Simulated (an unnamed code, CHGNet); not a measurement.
# How the formation enthalpy of cubic perovskite CsPbCl3 (cubic high-temperature phase) moves with the method

No measured value is used here.

```csv
level (code),value (eV/atom)
CHGNet 0.3.0,-1.893
LDA (unnamed code),-1.651
PBE (unnamed code),-1.566
PBE-D4 (unnamed code),-1.634
r²SCAN-D4 (unnamed code),-1.797
PBE0 (unnamed code),-1.630
```

Density-functional levels without +SOC have no spin–orbit coupling, which shifts binding energies of heavy elements. CHGNet 0.3.0: a reference is a gas molecule, outside the model's training data. CHGNet 0.3.0, LDA, PBE, PBE-D4, r²SCAN-D4: the relaxation could not lower the start's symmetry, so the cell can be a saddle point above a distorted one. CHGNet 0.3.0: the energies of CHGNet 0.3.0 can hold anion corrections fitted to measured formation enthalpies. PBE-D4: a distance in a relaxed geometry lies near a switch of the dispersion term, which can move the cell. PBE0: exact exchange on metals is sensitive to the k mesh and can open a false gap. Values are at the level's own equilibrium cell; PBE0 at the r²SCAN cell. The unnamed code's density-functional and Hartree–Fock values are scalar-relativistic unless marked +SOC, with PAW data made under PBE.

Machine-learned potentials (CHGNet 0.3.0) are trained on DFT data: a solid inside that data is no test of them.

The unnamed code is a quantum-chemistry and plane-wave program.
